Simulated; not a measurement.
One thermal frame of Al3Sc (Cu3Au type, fully ordered), cell Sc8Al24, begun in the crystal structure [in the run: it stayed crystalline; mean temperature 308 K (target 300 K); density 2.98 g/cm³], 300 K, computed (plane waves, PAW) at several levels on the same positions and k-sampling (2x2x2 mesh shifted by half a step); no spin polarisation or spin-orbit coupling.

The frame comes from MD with PBE. The base level is PBE (cutoff 420 eV), whose static pressure on this k-sampling is -0.1 GPa. On the run's last frame a denser k-mesh moved the forces by 0.023 eV/Å rms, the static pressure by -0.08 GPa and the free energy by 9 meV/atom, which is about how far such values are converged. That check is the base level's. Differences between levels on one k-sampling err less than the absolute values. Cutoffs of the other levels: 500 eV for r2SCAN, the files' default (420 eV for most) otherwise. Volume per atom 17.56 Å³.

```json
[
 {"level": "PBE", "static pressure less the base's (GPa)": "0", "rms force change from the base (eV/Å)": "0", "cost": "(base)"},
 {"level": "r2SCAN", "static pressure less the base's (GPa)": "…", "rms force change from the base (eV/Å)": "…", "cost": "(not compared)"}
]
```

Problem. Some entries are withheld; supply them.

Solution. 
- r2SCAN, static pressure less the base's (GPa): -1.3
- r2SCAN, rms force change from the base (eV/Å): 0.03

The program is a first-principles code.
